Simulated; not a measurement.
We look at the energy of the free Ru sheet (cell A) over Ru (hcp, P6₃/mmc). Reaction: Ru (hcp) → cell A. Negative: the products are lower in energy. The value is per atom of the right-hand side.

Cell A: a sheet of composition Ru, 1 atom, square cell of 2.38 Å (5.7 Å²), symmetry P4/mmm, 0.0 Å thick under 16 Å of vacuum, in-plane vectors relaxed; planes from bottom to top: Ru; a model cell; spin state with PBE: no moments, k-point mesh 24×24×1.
```
CELL_PARAMETERS angstrom
      2.38117     0.00000     0.00000
      0.00000     2.38117     0.00000
      0.00000     0.00000    16.00000
ATOMIC_POSITIONS crystal
  Ru 0.00000 0.00000 0.50000
```

Reference: Ru (hcp, P6₃/mmc), 2 atoms in the cell; spin state with PBE: no moments, k-point mesh 30×30×14 on the run's own vectors. Conventional cell: a = b = 2.722 Å, c = 4.294 Å, α = β = 90.00°, γ = 120.00°.

Plane-wave PAW calculations with the program, its PAW set soft_1, cutoff 420 eV. The structures are at rest with PBE. Neutral cells; Fermi-Dirac smearing of at most 0.10 eV in the solids, energies taken to zero width. A dispersion term (D3(BJ), or D4 for r2SCAN) was computed beside these levels and is taken off wherever the name lacks it. Static lattices, no vibrational contributions. Cell A kept its square lattice with one atom, so other lattices and buckling in larger cells, which may lie lower, weren't tried.

**Question.** What value does PBE give?

**Answer.** 2244 meV/atom, for Ru (hcp) → cell A.
